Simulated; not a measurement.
Step 1 of the relaxation of C on the As site + 1 H in zinc-blende GaAs, charge 0: positions (Å) and forces (eV/Å). These are PBE, PAW (plane waves to 420 eV) values and carry that method's errors. 2×2×2 shifted k-points, no spin polarisation. The relaxation began from host sites, with small random moves. Other starts of this defect can end lower.

```
65
Lattice="11.4913 0.0000 0.0000 0.0000 0.0000 -11.4913 0.0000 11.4913 0.0000" Properties=species:S:1:pos:R:3:forces:R:3 pbc="T T T"
Ga    -0.0054    -0.0044    -0.0057    0.1108    0.0562    0.0845
Ga    -0.0509     2.9040    -2.8662    0.9238    0.2036    0.3768
Ga     2.8277     2.8809    -0.0387   -0.8454    0.8654   -0.9003
Ga     2.8686    -0.0036    -2.8658    0.1215    0.1017    0.0118
C      1.4590     4.2678    -1.3993    2.0783    2.1987    2.0229
As     1.4367     1.4279    -4.3122    0.0136    0.3384    0.2589
As     4.3098     1.4380    -1.4276    0.0026    0.0199   -0.1164
As     4.3177     4.3113    -4.3068   -0.2141    0.0288    0.0334
Ga     0.0577     5.7477     0.0162    0.3411   -1.1814   -1.1410
Ga    -0.0047     8.6247    -2.8774    0.0307   -0.0721    0.0619
Ga     2.8652     8.6187    -0.0048    0.1379    0.0857    0.0184
Ga     2.8133     5.7385    -2.8714   -0.4619   -1.1181    0.8953
As     1.4387    10.0635    -1.4374   -0.0911   -0.1021   -0.0246
As     1.4421     7.1753    -4.3074   -0.2837    0.1265   -0.0792
As     4.3039     7.1861    -1.4425   -0.0463   -0.1221   -0.0001
As     4.3094    10.0639    -4.3092   -0.0091   -0.1064    0.0458
Ga     0.0074    -0.0031    -5.7498   -0.1899   -0.0459    0.0408
Ga     0.0060     2.8777    -8.6138   -0.0766   -0.1275   -0.1110
Ga     2.8735     2.8740    -5.7545    0.0809    0.0106    0.0735
Ga     2.8720    -0.0068    -8.6127    0.0230    0.0862   -0.1332
As     1.4367     4.3074    -7.1909   -0.0078    0.0505    0.0937
As     1.4390     1.4340   -10.0632   -0.0829   -0.0189    0.0944
As     4.3116     1.4324    -7.1898   -0.0244   -0.0235    0.0857
As     4.3029     4.3050   -10.0597   -0.0647   -0.0496   -0.0286
Ga    -0.0063     5.7413    -5.7504    0.1612    0.0588   -0.0244
Ga     0.0036     8.6119    -8.6234   -0.1031    0.0398   -0.0006
Ga     2.8670     8.6219    -5.7397    0.0820    0.0008   -0.0388
Ga     2.8747     5.7499    -8.6108    0.0494   -0.0299   -0.0859
As     1.4332    10.0560    -7.1904    0.0380   -0.0728    0.0877
As     1.4354     7.1817   -10.0638    0.1924    0.1532    0.2628
As     4.3090     7.1772    -7.1745   -0.0525    0.1171   -0.0318
As     4.3162    10.0605   -10.0539   -0.1090   -0.1451    0.0455
Ga     5.7411    -0.0052     0.0058    0.0526    0.0822   -0.0639
Ga     5.7466     2.8749    -2.8815   -0.0290   -0.0428    0.1075
Ga     8.6240     2.8747     0.0069   -0.0387    0.0452   -0.0103
Ga     8.6122     0.0063    -2.8716   -0.0127   -0.0231   -0.1287
As     7.1911     4.3093    -1.4363   -0.0461   -0.0631   -0.0351
As     7.1788     1.4366    -4.3176    0.0859    0.0557    0.0786
As    10.0579     1.4447    -1.4346    0.0098    0.0492    0.1686
As    10.0600     4.3072    -4.3164   -0.0740    0.3344    0.1120
Ga     5.7495     5.7375    -0.0003   -0.0798    0.0467   -0.0154
Ga     5.7486     8.6102    -2.8710   -0.0657    0.0529   -0.0862
Ga     8.6108     8.6226    -0.0023    0.0470   -0.0675    0.0115
Ga     8.6104     5.7474    -2.8763    0.0978    0.0663    0.0795
As     7.1783    10.0519    -1.4440    0.0313    0.0856    0.0990
As     7.1767     7.1772    -4.3146    0.0421    0.0518   -0.0091
As    10.0627     7.1837    -1.4322    0.0709   -0.1005    0.0112
As    10.0488    10.0525    -4.3031    0.0678    0.1114   -0.0580
Ga     5.7468     0.0011    -5.7368   -0.0078   -0.0366   -0.1536
Ga     5.7416     2.8649    -8.6201   -0.0043    0.0734   -0.0163
Ga     8.6256     2.8771    -5.7422   -0.1101   -0.1805   -0.1076
Ga     8.6237     0.0073    -8.6193   -0.0523   -0.0057   -0.0120
As     7.1743     4.3097    -7.1776    0.0572    0.0010    0.0289
As     7.1832     1.4453   -10.0552    0.0089   -0.1033   -0.0202
As    10.0549     1.4302    -7.1755    0.0655    0.0922   -0.0176
As    10.0580     4.3024   -10.0598    0.0956    0.1435    0.0819
Ga     5.7379     5.7502    -5.7461    0.0156   -0.0813    0.0326
Ga     5.7457     8.6095    -8.6178   -0.0316    0.0384   -0.0077
Ga     8.6177     8.6264    -5.7414   -0.0457   -0.0320   -0.0248
Ga     8.6152     5.7418    -8.6110    0.0351   -0.0310   -0.0954
As     7.1849    10.0545    -7.1906   -0.0294    0.0205    0.0653
As     7.1739     7.1783   -10.0548    0.0908    0.0064    0.0007
As    10.0528     7.1812    -7.1733   -0.0119    0.0290   -0.0655
As    10.0518    10.0622   -10.0591   -0.0088   -0.0841    0.0206
H      2.3865     5.2254    -0.5516   -1.9505   -1.8609   -1.8485
```

The cell's energy here lies 2.90 eV above the relaxed end, reached after 18 steps.
